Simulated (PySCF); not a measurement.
PySCF 2.14.0, BP86/def2-svp, df: Al2(mu-H)2(Me)4 ([CH3][AlH][CH3].[CH3][AlH][CH3]), 20 atoms. The geometry is a generated start, not checked to be a minimum at this level.

```json
{
 "task": "energy",
 "method": "bp86",
 "basis": "def2-svp",
 "two_electron_scheme": "density fitting",
 "mol.max_memory": "3000 MB",
 "mf.max_cycle": "100",
 "mf.conv_tol": "1e-09 (default)",
 "mf.grids.level": "3 (default)",
 "basis_functions": "162",
 "grid_points": "232144"
}
```

```xyz
20

Al     1.3584    -0.0066     0.0285
Al    -1.3821     0.0198    -0.0318
H     -0.0108     1.1907     0.0019
C      2.2079    -0.0102     1.8230
H      2.0803    -0.9660     2.3441
H      1.7748     0.7548     2.4785
H      3.2853     0.1827     1.7851
C      2.1889    -0.0068    -1.7743
H      2.5395    -0.9950    -2.0909
H      3.0463     0.6695    -1.8681
H      1.4542     0.3123    -2.5243
H     -0.0125    -1.1720    -0.0145
C     -2.1801     0.0108     1.7843
H     -2.7327    -0.9051     2.0193
H     -2.8665     0.8426     1.9772
H     -1.3773     0.0881     2.5297
C     -2.2195     0.0013    -1.8302
H     -2.3308    -1.0143    -2.2274
H     -1.6068     0.5488    -2.5561
H     -3.2163     0.4545    -1.8540
```

With the defaults (mf.DIIS = CDIIS, mf.diis = true, mf.diis_space = 8, mf.init_guess = minao, mf.damp = 0, mf.diis_start_cycle = 1, mf.diis_damp = 0) it converges in 12 Fock builds. One run each on 2 threads, 1 BLAS thread, with these changes:
- mf.diis = false
- mf.diis_space = 12
- mf.DIIS = EDIIS
- mf.damp = 0.7, mf.diis_start_cycle = 8
- mf.diis = false, mf.damp = 0.7, mf.diis_start_cycle = 999
- mf.init_guess = 1e
- mf.damp = 0.3, mf.diis_start_cycle = 4
- mf.DIIS = ADIIS
- mf.diis_damp = 0.3

Question: Name the settings that don't reach the solution of the defaults.

Answer: No convergence: mf.DIIS = EDIIS; mf.diis = false (the run ends without SCF convergence in 100 cycles). The rest reach the solution of the defaults.

| setting | Fock builds | end |
|---|---|---|
| mf.diis_damp = 0.3 | 11 | same solution |
| the defaults | 12 | same solution |
| mf.diis_space = 12 | 12 | same solution |
| mf.damp = 0.3, mf.diis_start_cycle = 4 | 15 | same solution |
| mf.damp = 0.7, mf.diis_start_cycle = 8 | 15 | same solution |
| mf.DIIS = ADIIS | 19 | same solution |
| mf.init_guess = 1e | 20 | same solution |
| mf.diis = false, mf.damp = 0.7, mf.diis_start_cycle = 999 | 25 | same solution |
| mf.DIIS = EDIIS | 101 | no convergence |
| mf.diis = false | 101 | no convergence |
